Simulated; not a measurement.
Surface: beta-cristobalite SiO2(111) with single silanols, 2x2 cell, lowest Si atoms H-capped and held; cell 10.3 x 10.3 Å at 60°; in-plane lattice constant set by hand; about 7 Å thick over the host's atoms, 24 atoms held. These are PBE-D3(BJ) (plane waves to 420 eV, PAW) values and carry that method's errors. Sampling: 1x1x1 k points. The slab states were run without spin polarisation. A thicker slab, a larger cell or a denser mesh can move such energies by a tenth of an eV or more. No zero-point or entropy terms are included. Each state was relaxed from one prepared geometry.

End state of this step: H2O attacks the fragment of ZrCl4 (once exchanged) and HCl forms. Atoms near the product:

```
atom     x (Å)  y (Å)   z (Å)
------  ------  -----  ------
O(48)    4.713  8.767   9.219
H(49)    5.388  8.352   9.785
O(50)    7.678  4.121   9.118
O(54)   10.037  8.554   9.183
Zr(a0)   8.066  3.439  10.844
Cl(a1)  10.364  2.926  11.119
Cl(a3)   7.079  7.890  11.330
Cl(a4)   6.715  1.577  11.400
O(b0)    7.607  4.916  12.053
H(b1)    7.254  6.599  11.546
H(b2)    7.574  4.972  13.019
```

**Question.** What energy does it take to move HCl into the gas, one a cell, with the surface relaxed behind it, and what are its closest contacts before it leaves?

**Answer.** 0.36 eV. Its closest contacts to the rest of the cell: H(b1)...O(b0) 1.79 Å, H(b1)...H(b2) 2.22 Å, Cl(a3)...H(49) 2.34 Å.

The cristobalite slab is an idealised model of a hydroxylated silica surface, not a relaxed bulk phase.
